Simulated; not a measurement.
**ZrB2 with two functionals, Al on a Zr site**

Take a 12-atom supercell of ZrB2 (space group P6/mmm, No. 191; a = 3.171 Å, c = 3.541 Å) at its relaxed geometry as the base.

(Cell as relaxed with PBE.)

Levels (PAW): PBE (420 eV, no SOC); r2SCAN (500 eV, no SOC).

Each level relaxes its own structure.

One thing is altered: one Zr atom is replaced by Al, atoms relaxed at fixed cell, starting from a slightly rattled geometry.

```tsv
quantity	PBE	r2SCAN
pressure	-8.3 GPa	-8.9 GPa
```

PBE's pressure lies 0.54 GPa above r2SCAN's. Neither level is exact; r2SCAN is the comparison here, not a measurement.

In so small a cell the defect repeats every few ångströms: this is an ordered compound, not a dilute defect. All final runs are without spin polarisation.
